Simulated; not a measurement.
## The (20-21) surface of WC-type WN in its 1x1 cell (cut with an N + W layer on each face, W outermost on top and N outermost at the bottom), N and W 0.19 Å apart in height within that layer in the ideal cut

Computed with PBE (plane waves to 420 eV, PAW).

Model: 20-atom slab, N10W10, 10.5 Å thick at the start (thin: gaps and levels are the slab's own), 13x6x1 mesh, Fermi-Dirac 0.1 eV, dipole correction, all atoms relaxed; no symmetry held; no spin, no spin-orbit, no U.

```
Item                                                                                Value
-----------------------------------------------------------  ----------------------------
surface energy (mean of two unlike faces)                                       1.50 J/m²
surface energy before relaxation (mean of two unlike faces)                     1.87 J/m²
work function of the top face                                                     4.59 eV
energy released by relaxation                                                     0.84 eV
cost                                                         very roughly 18 core-minutes
```
